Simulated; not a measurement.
## Response to strain in hypothetical I4/mmm MgB2

The parent structure is MgB₂ (space group I4/mmm, No. 139; a = 2.664 Å, c = 8.354 Å; a hypothetical phase, not in the database extracts checked; relaxed with 0.1 eV smearing). Axes: x, y, z lie along a, b, c of the conventional cell.

Strains are applied to the cell and any free atomic positions relax; under biaxial strain the out-of-plane vector relaxes too; under stress the whole cell relaxes.

Computed with PBEsol, PAW, 420 eV (without spin-orbit coupling).

Notes on the quantities. energy relative to the base: free energy F.

| change | energy relative to the base | volume per atom | space group |
|---|---|---|---|
| base | 0 meV/atom | 9.88 Å³ | I4/mmm (No. 139) |
| biaxial strain −1.06 %, plane normal [001], relaxed out of plane | +1.9 meV/atom | 9.72 Å³ | I4/mmm (No. 139) |
| isotropic strain +2.75 % | +22 meV/atom | 10.72 Å³ | I4/mmm (No. 139) |
| isotropic strain +3.03 % | +26 meV/atom | 10.81 Å³ | I4/mmm (No. 139) |
| isotropic strain +3.85 % | +42 meV/atom | 11.07 Å³ | I4/mmm (No. 139) |
| uniaxial strain ε_yy = +5.14 % | +5.8 meV/atom | 10.39 Å³ | Immm (No. 71) |
| uniaxial stress, 1 GPa compression along x | -16 meV/atom | 9.76 Å³ | Immm (No. 71) |
| uniaxial stress, 3 GPa compression along z | +1.1 meV/atom | 9.80 Å³ | I4/mmm (No. 139) |

Stability under load was not tested beyond the relaxation. The final runs are not spin-polarised. Under uniaxial stress, 1 GPa compression along x the cell ends below the base's energy or with stress of the wrong sign: the atoms slid into a distortion or the cell is elastically unstable, so the base is not a stable minimum at this level.
